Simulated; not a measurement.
**One hop of the B vacancy in TiB2 (P6/mmm), neutral cell**

System: B vacancy in TiB2 (P6/mmm) (neutral cell). These are PBE, PAW (plane waves to 420 eV) values and carry that method's errors.

81-site cell at the relaxed PBE lattice, a 2×2×2 k-point mesh shifted by half a step along c, smearing 0.10 eV, spin-restricted, no finite-size correction. Static, classical nuclei. Forms of the defect that were not tried may lie lower.

Barriers: single points on a 3×3×3 k-point mesh shifted by half a step along c at the bands' geometries.

| Route | Start site over the lowest site run (eV) | Hop (Å) | Forward barrier (eV) | Backward barrier (eV) | Neighbours at the start | Neighbours at the saddle | Saddle order | Forward, on the band's own sampling (eV) |
|---|---|---|---|---|---|---|---|---|
| one B atom jumps into the vacancy from a nearby B site | 0.00 | 1.83 | 1.52 | 1.52 | 2 B at 1.72 Å | 2 B at 2.28, 2 B at 2.29; 4 Ti at 2.26 Å | not checked, on a symmetry element | 1.51 |

Paths come from CI-NEB runs.  A band can be held on a symmetry element, so unchecked saddle points there may be too high.

The whole set of runs took about 1.9 core-hours (a rough figure).
